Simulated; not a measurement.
Response to strain in AlN

Consider AlN in the wurtzite structure (space group P6_3mc, No. 186; a = 3.089 Å, c = 4.943 Å). Axes: x lies along a and z along c of the hexagonal cell.

Strains are applied to the cell and any free atomic positions relax; under biaxial strain the out-of-plane vector relaxes too.

Calculations: LDA, PAW, 420 eV (no spin-orbit coupling).

Candidates:
(a) biaxial strain −2.40 %, plane normal [001], relaxed out of plane
(b) biaxial strain −3.00 %, plane normal [001], relaxed out of plane
(c) biaxial strain −1.80 %, plane normal [001], relaxed out of plane
(d) biaxial strain −1.20 %, plane normal [001], relaxed out of plane
(e) biaxial strain −0.60 %, plane normal [001], relaxed out of plane

Q: Order them by out-of-plane strain, highest first.

A: (b) biaxial strain −3.00 %, plane normal [001], relaxed out of plane (+1.70 %), (a) biaxial strain −2.40 %, plane normal [001], relaxed out of plane (+1.37 %), (c) biaxial strain −1.80 %, plane normal [001], relaxed out of plane (+1.04 %), (d) biaxial strain −1.20 %, plane normal [001], relaxed out of plane (+0.70 %), (e) biaxial strain −0.60 %, plane normal [001], relaxed out of plane (+0.36 %)

Whether these cells are dynamically stable was not tested.
